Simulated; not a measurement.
Cell and atoms of amorphous W₂₄O₇₂:

```
CELL_PARAMETERS angstrom
     11.63568     0.00000     0.00000
      0.00000    11.63568     0.00000
      0.00000     0.00000    11.63568
ATOMIC_POSITIONS crystal
  W  0.45076 0.41829 0.76135
  W  0.29655 0.05609 0.28743
  W  0.15027 0.05709 0.71357
  W  0.13615 0.87468 0.10834
  W  0.63134 0.59987 0.70125
  W  0.04353 0.16259 0.13066
  W  0.28137 0.28132 0.52141
  W  0.93027 0.50230 0.64380
  W  0.32657 0.83496 0.57876
  W  0.36345 0.53490 0.41394
  W  0.57022 0.16667 0.18805
  W  0.96949 0.68910 0.91101
  W  0.63301 0.45378 0.10511
  W  0.03220 0.30645 0.85411
  W  0.18209 0.57864 0.15253
  W  0.99523 0.99770 0.39188
  W  0.76861 0.84840 0.23794
  W  0.79410 0.02675 0.98860
  W  0.55576 0.20748 0.87698
  W  0.95918 0.81726 0.62347
  W  0.56904 0.97773 0.44215
  W  0.94743 0.45437 0.12148
  W  0.63186 0.75420 0.97866
  W  0.21108 0.62315 0.70673
  O  0.64682 0.59797 0.04267
  O  0.15555 0.37561 0.82138
  O  0.93719 0.56798 0.82350
  O  0.18395 0.16606 0.19962
  O  0.84096 0.91813 0.11441
  O  0.57875 0.10679 0.34757
  O  0.65122 0.79587 0.14344
  O  0.27209 0.94988 0.16558
  O  0.27212 0.56951 0.28468
  O  0.48642 0.76686 0.96878
  O  0.41983 0.31971 0.88100
  O  0.46801 0.90468 0.55489
  O  0.01806 0.85964 0.47698
  O  0.98169 0.31377 0.17947
  O  0.58896 0.30350 0.75584
  O  0.06649 0.80995 0.98462
  O  0.24452 0.96717 0.60539
  O  0.24650 0.48243 0.06314
  O  0.93461 0.36636 0.73964
  O  0.49279 0.60430 0.40310
  O  0.48572 0.09482 0.81430
  O  0.08622 0.24033 0.99438
  O  0.69928 0.13728 0.91240
  O  0.66722 0.69979 0.82901
  O  0.61202 0.70833 0.60421
  O  0.49600 0.46412 0.16027
  O  0.95887 0.78457 0.78607
  O  0.15196 0.65243 0.84278
  O  0.65871 0.03035 0.54532
  O  0.15919 0.00794 0.36307
  O  0.22252 0.01940 0.83585
  O  0.68222 0.90476 0.95419
  O  0.04343 0.16620 0.78177
  O  0.84122 0.72342 0.26296
  O  0.22241 0.72608 0.11375
  O  0.93388 0.66118 0.59502
  O  0.51620 0.18762 0.04090
  O  0.83923 0.71568 0.98090
  O  0.53598 0.49039 0.62972
  O  0.40702 0.15042 0.21925
  O  0.63255 0.36933 0.98094
  O  0.98011 0.09958 0.26225
  O  0.35584 0.72939 0.69236
  O  0.94053 0.39807 0.97519
  O  0.09536 0.52380 0.65784
  O  0.16309 0.36141 0.48636
  O  0.30171 0.16866 0.41571
  O  0.05619 0.50961 0.23348
  O  0.05166 0.85417 0.22813
  O  0.38004 0.33042 0.63827
  O  0.66907 0.05907 0.14541
  O  0.40382 0.97158 0.35846
  O  0.53524 0.53240 0.83224
  O  0.97582 0.09520 0.49991
  O  0.88694 0.99071 0.88141
  O  0.08493 0.01948 0.06272
  O  0.38851 0.38061 0.41893
  O  0.91960 0.43679 0.51312
  O  0.76864 0.52794 0.67355
  O  0.64786 0.29981 0.20380
  O  0.32298 0.51370 0.76115
  O  0.15519 0.75138 0.63013
  O  0.29101 0.56616 0.54425
  O  0.84829 0.94789 0.34831
  O  0.64385 0.86997 0.35913
  O  0.03175 0.58929 0.04863
  O  0.21404 0.18285 0.63271
  O  0.03540 0.95662 0.68465
  O  0.88844 0.13599 0.05980
  O  0.82251 0.86751 0.61134
  O  0.29977 0.77482 0.44618
  O  0.80161 0.47679 0.16477
```

Methods: PBE, scalar-relativistic without spin-orbit coupling; r2SCAN, scalar-relativistic without spin-orbit coupling; HSE06, scalar-relativistic without spin-orbit coupling. Neutral PBE cell, which sets geometry, pressure and energy: sampling: a 2×2×2 Γ-centred mesh; Fermi-Dirac width 0.02 eV; no spin polarisation. Exact exchange is cut at the faces of this 12 Å cell, which leaves hybrid gaps a finite-size error.

It comes from a melt-quench run on a machine-learned potential (CHGNet), relaxed afterwards by DFT. O atoms were pushed apart during the dynamics, to hinder bonds among them. The hot cell started wider than the set density and was brought back towards it in steps. It is the lowest in DFT energy of 4 quenches. It is a model cell: composition and starting density were chosen by hand, and all elements were melted together. No dispersion term was used. The simulated quench is rapid and tends to freeze in more defects than a deposited or slowly cooled glass has. One small periodic cell is one sample of the glass; other quenches scatter about these values. The volume was held where the preparation left it.

Give the pressure, the energy against reference phases and the spacing of the highest filled and lowest empty levels.


The pressure on a 2×2×2 Γ-centred mesh is 2.11 GPa and the largest force and stress component on that mesh (the relaxation ran on the zone centre alone) is 0.05 eV/Å and 3.0 GPa. The energy relative to WO3 (P4/nmm) (lowest mix at this level among the phases computed, not always the ambient ones) is 121 meV/atom and the level gap on a 2×2×2 Γ-centred mesh (PBE) is 2.38 eV. The level gap at the zone centre (PBE) is 2.45 eV and the level gap at the zone centre (r2SCAN) is 2.73 eV. The level gap at the zone centre (HSE06) is 3.67 eV and the distance between the nearest levels spread over more than a fifth of the atoms or a third of the atoms of their main element (six at least) (PBE, zone centre) is 2.64 eV.

At PBE and the zone centre, how localised are the states just below and above the Fermi level (participation number: the atoms over which a state spreads)?

The highest filled state is spread over 13.8 atoms' worth, largest on O56, with weights by element (charge in smoothed Voronoi cells) O 0.98, W 0.02. The lowest empty state is spread over 15.5 atoms' worth, largest on W22, with weights by element (charge in smoothed Voronoi cells) W 0.60, O 0.40.

At PBE the levels at the filled edge of the gap are localised (band-tail or defect states).

Neighbours within W-W 3.04 Å, W-O 2.56 Å, O-O 1.58 Å count as bonded. Two cations that share two anions don't count as bonded, nor two that share one unless they lie closer than W-W 2.95 Å.

Added carriers, by PBE, scalar-relativistic without spin-orbit coupling on the zone centre alone. Charged cells keep the cell fixed and stand in a uniform background, with no image correction, at a width of 0.01 eV; where the count is odd the moment is locked at 1 μB, unless the neutral cell bore moments. Each starts from the undistorted neutral geometry alone. PBE's self-interaction favours spread-out carriers, so it can miss traps that a hybrid finds.

What happens at PBE when the cell takes an extra electron and the atoms relax?

Relaxation lowers the charged cell by 0.19 eV. The largest moves are O26 0.19 Å, O95 0.10 Å, O46 0.09 Å, W14 0.09 Å. The level that holds the added charge spreads over 8.1 atoms' worth, most on W22 (weight 0.31): a partly localised carrier. No bond crosses its cut-off with a change of over 0.15 Å (metal-metal contacts aside). Made neutral again at that geometry, the cell lies +0.36 eV from the neutral start.

What happens at PBE when the cell takes a hole and the atoms relax?

Relaxation lowers the charged cell by 0.09 eV. The largest moves are O79 0.08 Å, W6 0.07 Å, O50 0.07 Å, O77 0.07 Å. The level that was emptied spreads over 12.7 atoms' worth, most on O56 (weight 0.16): a partly localised carrier. No bond crosses its cut-off with a change of over 0.15 Å (metal-metal contacts aside). Made neutral again at that geometry, the cell lies +0.17 eV from the neutral start.

A PBE run started with 1 μB on atoms that lack a bond or may hold spare charge lost its moments; other starts weren't tried.
